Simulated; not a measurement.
Cubic perovskite RbCaF3 (cubic form, which distorts at low temperature) was calculated with r²SCAN-D4 (PAW).

Output (set-up and result lines):

```
Crystal: 5 atoms, lattice volume = 87.610 Å³
Basis set: ecut = 560 eV, 2601 PW (Γ), exchange–correlation on 108×108×108 points (27 copies of the dense FFT grid, shifted against one another)
Bands: 25, of which v1, the nominal top of the filled ones, is band 20 counted from 1 (19 counted from 0)
Symmetry: 48 space group operations
Space group: Pm-3m (ITA 221), of the structure as read, at distance tolerance 4.4e-5 Å
k-points: 35 of 512
Functional: x = r2scan, c = r2scan; τ floored in thin density (d = 2e-4 eV/Å³)
SCF iter   1: F=—  HF=-7538.889779 eV  |F-HF|=—  |Δ(HF+E_count)|=         —  Δρ=7.77e-3  dr2=4.87e-2  dr2_τ=9.68e-2
SCF iter   2: F=—  HF=-7539.009935 eV  |F-HF|=—  |Δ(HF+E_count)|=   1.20e-1  Δρ=3.68e-3  dr2=5.16e-3  dr2_τ=1.05e-3
  ...
SCF iter   7: F=—  HF=-7539.008836 eV  |F-HF|=—  |Δ(HF+E_count)|=   4.78e-8  Δρ=2.51e-6  dr2=4.57e-9  dr2_τ=2.94e-10
SCF iter   8: F=-7539.008836 eV  HF=-7539.008836 eV  |F-HF|=9.09e-12  |Δ(HF+E_count)|=   1.08e-9  Δρ=8.82e-8  dr2=6.96e-12  dr2_τ=2.08e-12
SCF 1 converged in 8 iterations: F = -7539.008836 eV  dr2 = 6.96e-12
SCF converged after 8 iterations
Free energy (F): -7539.008836 eV
Internal energy: -7539.008836 eV  (E = F + TS)
E sigma→0 (E₀):  -7539.008836 eV
Fermi energy:    5.228005 eV
--- Forces (eV/Å), atoms counted from 1 ---
  atom   1  Rb    -0.00000000    -0.00000000     0.00000000
  atom   2  Ca     0.00000000     0.00000000     0.00000000
  atom   3  F      0.00000000    -0.00000000     0.00000000
  atom   4  F      0.00000000    -0.00000000     0.00000000
  atom   5  F      0.00000000     0.00000000     0.00000000
--- Stress (GPa, compression-positive) ---
        0.000784       0.000000       0.000000
       -0.000000       0.000784       0.000000
        0.000000       0.000000       0.000784
  P = ⅓ Tr σ = 0.0008 GPa (0.008 kbar)
```

**Question.** Write an input file that could have produced this run (the log leaves some choices open).

**Answer.** One answer among several that fit: 
Input:
```yaml
crystal:
  lattice:
    - [4.4413871205, 0.0, 0.0]
    - [0.0, 4.4413871205, 0.0]
    - [0.0, 0.0, 4.4413871205]
  atoms:
    - { symbol: Rb, position: [0.0, 0.0, 0.0] }
    - { symbol: Ca, position: [0.5, 0.5, 0.5] }
    - { symbol: F, position: [0.5, 0.0, 0.5] }
    - { symbol: F, position: [0.0, 0.5, 0.5] }
    - { symbol: F, position: [0.5, 0.5, 0.0] }
basis:
  ecutwfc: 560
  ecutrho_ratio: 4
  xc_grid: 3
kpoints:
  mp_grid: { grid: [8, 8, 8] }
  band_path:
    path:
      - [0.0, 0.0, 0.0]
      - [0.0, 0.083333, 0.0]
      - [0.0, 0.166667, 0.0]
      - [0.0, 0.25, 0.0]
      - [0.0, 0.333333, 0.0]
      - [0.0, 0.416667, 0.0]
      - [0.0, 0.5, 0.0]
      - [0.083333, 0.5, 0.0]
      - [0.166667, 0.5, 0.0]
      - [0.25, 0.5, 0.0]
      - [0.333333, 0.5, 0.0]
      - [0.416667, 0.5, 0.0]
      - [0.5, 0.5, 0.0]
      - [0.45, 0.45, 0.0]
      - [0.4, 0.4, 0.0]
      - [0.35, 0.35, 0.0]
      - [0.3, 0.3, 0.0]
      - [0.25, 0.25, 0.0]
      - [0.2, 0.2, 0.0]
      - [0.15, 0.15, 0.0]
      - [0.1, 0.1, 0.0]
      - [0.05, 0.05, 0.0]
      - [0.041667, 0.041667, 0.041667]
      - [0.083333, 0.083333, 0.083333]
      - [0.125, 0.125, 0.125]
      - [0.166667, 0.166667, 0.166667]
      - [0.208333, 0.208333, 0.208333]
      - [0.25, 0.25, 0.25]
      - [0.291667, 0.291667, 0.291667]
      - [0.333333, 0.333333, 0.333333]
      - [0.375, 0.375, 0.375]
      - [0.416667, 0.416667, 0.416667]
      - [0.458333, 0.458333, 0.458333]
      - [0.5, 0.5, 0.5]
      - [0.45, 0.5, 0.45]
      - [0.4, 0.5, 0.4]
      - [0.35, 0.5, 0.35]
      - [0.3, 0.5, 0.3]
      - [0.25, 0.5, 0.25]
      - [0.2, 0.5, 0.2]
      - [0.15, 0.5, 0.15]
      - [0.1, 0.5, 0.1]
      - [0.05, 0.5, 0.05]
      - [0.5, 0.5, 0.416667]
      - [0.5, 0.5, 0.333333]
      - [0.5, 0.5, 0.25]
      - [0.5, 0.5, 0.166667]
      - [0.5, 0.5, 0.083333]
    npoints: 1
hamiltonian:
  xc: r2scan
  dispersion: d4
  pseudopotentials: { kind: paw }
scf:
  occupations: { method: fermi_dirac, width: 0.01 }
  convergence: { dr2_threshold: 0.0000000005 }
output:
  forces: true
  stress: true
  eigenvalues: true
  write_bands: true
```

The PAW data were made under PBE.

Cost on a shared machine: about 10 core-seconds (a rough figure).

The program is a first-principles code.
